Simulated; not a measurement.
Adsorption energy and surface dipole of F on the 1x1 (101) (indexed on the two-atom tetragonal cell) surface of TiAl (cut with top plane Al + Ti), one in a 2x1 cell, started at the site 'top Al', worked from the runs' numbers; total energies count from the potentials' own zero.

All values below come from RPBE, at the PBE geometry (plane waves to 420 eV, PAW).

Model: 17-atom slab, 7.1 Å thick at the start under the adsorbate (thin: gaps and levels are the slab's own), 5x6x1 mesh, Fermi-Dirac 0.1 eV, dipole correction, single point; on the structure that PBE left under its start's symmetry; no spin, no spin-orbit, no U, no dispersion correction. At the end it is bonded to Al + 2 Ti. In PBE it is, or lies within 0.03 eV of, the lowest of the starts that converged; the order may differ at this level.

```tsv
quantity	value
slab with the adsorbate	-25169.049 eV
clean slab, same cell and mesh	-24356.667 eV
reference, ½ F2(g)	-807.793 eV
area of the cell	27.99 Å²
change of the step from the bottom to the top vacuum level	-0.004 eV
```

Q: What is the adsorption energy against this reference?

A: E(slab + adsorbate) − E(slab) − E(reference) = -4.59 eV, so in this state the adsorbate is more stable than in the reference, at a coverage of 3.57 a nm².
